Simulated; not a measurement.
A structure of tetragonal BaTiO3 (1 0 1) on silicon (0 0 1) (film strained to the substrate, faces as cut) off equilibrium:

```xyz
76
Lattice="11.6036 0.0000 -0.0783 0.0000 3.8679 0.0220 1.4122 1.1349 29.3292" Properties=species:S:1:pos:R:3 pbc="T T T"
Si     7.6619     4.0897     2.2841
Si     3.8201     3.9432     2.7477
Si    11.6875     4.0846     2.3307
Si     5.5165     4.3157     1.2399
Si     2.1838     4.2984     1.1719
Si     9.7082     4.2747     1.0997
Si     9.6456     2.0695     5.1307
Si     5.8388     2.0424     5.2677
Si     1.8610     2.0369     5.3121
Si     7.7108     2.1046     3.7208
Si     3.8385     2.0036     4.0427
Si    11.5960     2.1052     3.7545
Si     7.7489     3.9458     7.9708
Si     3.8512     3.9435     8.0073
Si    11.5735     3.9429     7.9496
Si     5.8071     3.9635     6.6363
Si     1.8917     3.9601     6.6700
Si     9.6493     3.9839     6.5329
Si     9.7045     1.9809    10.6789
Si     5.7924     1.9851    10.6985
Si     1.9446     1.9740    10.7753
Si     7.7470     1.9989     9.3315
Si     3.8506     1.9973     9.3637
Si    11.6109     1.9971     9.3069
Si     7.7805     3.9075    13.2932
Si     3.9097     3.8650    13.5558
Si    11.6823     3.8714    13.5075
Si     5.7767     3.9096    12.0693
Si     1.9738     3.8935    12.1734
Si     9.7605     3.9049    12.0448
Si     9.6468     1.8832    16.0201
Si     6.0519     1.8717    16.0510
Si     2.0545     1.8342    16.6536
Si     7.8299     1.9663    14.5907
Si     3.9116     1.9135    14.9180
Si    11.7442     1.9205    14.8714
Ba    10.8542     3.6742    18.8835
Ba     4.9190     3.6740    18.9400
Ti     2.0988     1.7010    19.4154
Ti     7.8859     1.6820    18.9988
O      6.3922     1.7609    17.7060
O     12.4609     1.7601    17.8259
O      3.2852     1.7625    17.8745
O      9.3289     1.7608    17.6824
O      2.0981     3.6801    19.6018
O      7.8715     3.6973    19.2582
Ba     7.8977     3.6457    22.0266
Ba     2.1084     3.6438    22.2822
Ti    10.7615     1.7174    21.9291
Ti     5.0625     1.7179    22.0019
O      3.6017     1.7301    20.8392
O      9.4137     1.7315    20.6667
O     12.1929     1.7305    20.7670
O      6.3788     1.7302    20.7108
O     10.7584     3.6503    22.2576
O      5.0145     3.6497    22.3190
Ba     5.0084     3.6239    25.0857
Ba    10.8078     3.6237    24.9873
Ti     7.9152     1.6894    24.9304
Ti     2.1022     1.6891    25.0808
O     12.2956     1.7005    23.7289
O      6.4862     1.7015    23.6760
O      9.2673     1.7019    23.6540
O      3.4814     1.7000    23.8244
O      7.8490     3.6219    25.1744
O      2.0619     3.6219    25.3032
Ba     2.0122     3.5808    28.2210
Ba     7.8695     3.5860    28.0085
Ti     4.9291     1.6622    27.9330
Ti    10.7306     1.6617    27.8019
O      9.2964     1.6730    26.5620
O      3.5148     1.6738    26.7432
O      6.3562     1.6719    26.7254
O     12.2122     1.6698    26.7154
O      4.9582     3.5941    28.2350
O     10.6434     3.5902    28.0160
```

All values below come from PBE (plane waves to 420 eV, PAW). No spin–orbit coupling; the runs are not spin-polarised. Its k-point mesh 2×6×1, Fermi–Dirac width 0.05 eV.

Problem. What forces act on the atoms (eV/Å, in the order given), and what is the pressure?

Solution. 
| atom | Fx | Fy | Fz |
|---|---|---|---|
| Si1 | -0.094 | -0.284 | 0.547 |
| Si2 | 0.134 | 0.111 | -0.049 |
| Si3 | 0.320 | -0.210 | 0.217 |
| Si4 | 0.409 | -0.071 | -0.293 |
| Si5 | -0.794 | -0.113 | 0.311 |
| Si6 | -0.119 | -0.028 | 0.050 |
| Si7 | -0.023 | -0.010 | -0.115 |
| Si8 | 0.134 | 0.032 | -0.196 |
| Si9 | 0.048 | 0.057 | -0.051 |
| Si10 | -0.077 | 0.269 | 0.167 |
| Si11 | -0.108 | 0.060 | 0.274 |
| Si12 | 0.079 | 0.229 | 0.008 |
| Si13 | 0.039 | 0.004 | -0.011 |
| Si14 | 0.013 | 0.013 | -0.106 |
| Si15 | 0.010 | 0.020 | -0.036 |
| Si16 | 0.007 | 0.006 | 0.086 |
| Si17 | -0.033 | -0.007 | 0.070 |
| Si18 | 0.050 | 0.019 | 0.078 |
| Si19 | 0.023 | 0.005 | -0.014 |
| Si20 | 0.041 | 0.014 | -0.076 |
| Si21 | -0.025 | -0.011 | -0.008 |
| Si22 | 0.031 | 0.011 | 0.081 |
| Si23 | 0.008 | 0.008 | -0.040 |
| Si24 | 0.011 | -0.001 | -0.024 |
| Si25 | 0.024 | -0.015 | -0.103 |
| Si26 | 0.098 | -0.037 | -0.161 |
| Si27 | -0.309 | -0.048 | -0.182 |
| Si28 | 0.004 | -0.027 | -0.056 |
| Si29 | 0.033 | 0.009 | -0.123 |
| Si30 | 0.145 | -0.009 | 0.012 |
| Si31 | 0.177 | -0.057 | -0.478 |
| Si32 | -0.413 | -0.055 | -0.482 |
| Si33 | -0.032 | -0.038 | -1.432 |
| Si34 | 0.024 | -0.021 | 0.712 |
| Si35 | -0.076 | 0.046 | 1.129 |
| Si36 | 0.233 | 0.042 | 1.057 |
| Ba37 | -0.022 | 0.019 | 0.228 |
| Ba38 | 0.021 | 0.017 | 0.240 |
| Ti39 | 0.033 | 0.021 | 1.292 |
| Ti40 | -0.041 | 0.339 | 0.757 |
| O41 | 0.005 | 0.015 | -0.091 |
| O42 | 0.042 | 0.014 | -0.009 |
| O43 | -0.029 | 0.009 | 0.064 |
| O44 | 0.086 | 0.030 | -0.189 |
| O45 | -0.049 | -0.020 | -0.285 |
| O46 | -0.002 | -0.174 | -0.129 |
| Ba47 | -0.011 | 0.008 | 0.345 |
| Ba48 | 0.006 | 0.001 | 0.301 |
| Ti49 | -0.109 | 0.005 | 0.609 |
| Ti50 | 0.146 | -0.002 | 0.560 |
| O51 | -0.258 | -0.002 | -0.639 |
| O52 | -0.215 | -0.025 | -0.682 |
| O53 | 0.218 | -0.002 | -0.627 |
| O54 | 0.139 | -0.012 | -0.617 |
| O55 | 0.045 | -0.004 | -0.257 |
| O56 | -0.041 | -0.005 | -0.257 |
| Ba57 | 0.063 | -0.002 | -0.100 |
| Ba58 | -0.133 | 0.000 | -0.060 |
| Ti59 | -0.060 | 0.008 | -0.548 |
| Ti60 | 0.095 | 0.007 | -0.732 |
| O61 | 0.188 | -0.007 | 0.227 |
| O62 | 0.080 | -0.004 | 0.088 |
| O63 | -0.076 | -0.007 | 0.103 |
| O64 | -0.272 | -0.005 | 0.211 |
| O65 | 0.009 | -0.005 | 0.135 |
| O66 | -0.012 | -0.015 | 0.275 |
| Ba67 | 0.156 | 0.003 | -0.240 |
| Ba68 | -0.414 | -0.008 | -0.427 |
| Ti69 | 0.221 | -0.012 | -0.301 |
| Ti70 | 0.513 | 0.025 | -1.548 |
| O71 | 0.003 | -0.030 | 0.609 |
| O72 | -0.108 | -0.014 | 0.440 |
| O73 | 0.077 | -0.007 | 0.218 |
| O74 | -0.288 | -0.029 | 0.624 |
| O75 | 0.001 | -0.031 | -0.364 |
| O76 | 0.002 | -0.014 | 0.016 |

Pressure: 0.18 GPa.
